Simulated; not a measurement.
## Response to strain in ZrB2

The reference is ZrB2 (space group P6/mmm, No. 191; a = 3.155 Å, c = 3.506 Å; relaxed with 0.1 eV smearing). Axes: x lies along a and z along c of the hexagonal cell.

Strains are applied to the cell and any free atomic positions relax; under biaxial strain the out-of-plane vector relaxes too.

Method: PBEsol (plane waves to 420 eV, PAW, no SOC).

Notes on the quantities. pressure: mean of the normal stresses, compression positive.

```csv
change,out-of-plane strain,shortest interatomic distance,pressure
base,–,182.2 pm,0.0 GPa
"biaxial strain −3.00 %, plane normal [001], relaxed out of plane",+1.78 %,176.7 pm,12.6 GPa
"biaxial strain −1.50 %, plane normal [001], relaxed out of plane",+0.87 %,179.4 pm,6.0 GPa
"biaxial strain −1.00 %, plane normal [001], relaxed out of plane",+0.57 %,180.3 pm,3.9 GPa
"biaxial strain +0.50 %, plane normal [001], relaxed out of plane",-0.28 %,183.1 pm,-1.9 GPa
"biaxial strain +1.00 %, plane normal [001], relaxed out of plane",___,___,___
"biaxial strain +1.50 %, plane normal [001], relaxed out of plane",-0.84 %,184.9 pm,-5.4 GPa
"biaxial strain +2.00 %, plane normal [001], relaxed out of plane",-1.11 %,185.8 pm,-7.1 GPa
"biaxial strain +2.50 %, plane normal [001], relaxed out of plane",-1.39 %,186.7 pm,-8.7 GPa
"biaxial strain +3.00 %, plane normal [001], relaxed out of plane",-1.66 %,187.6 pm,-10.2 GPa
```

Q: What belongs in the blanks?

A: 
- biaxial strain +1.00 %, plane normal [001], relaxed out of plane, out-of-plane strain: -0.56 %
- biaxial strain +1.00 %, plane normal [001], relaxed out of plane, shortest interatomic distance: 184.0 pm
- biaxial strain +1.00 %, plane normal [001], relaxed out of plane, pressure: -3.7 GPa

No phonon test of stability was made. The final runs are not spin-polarised.

The program is a code for electronic structure.
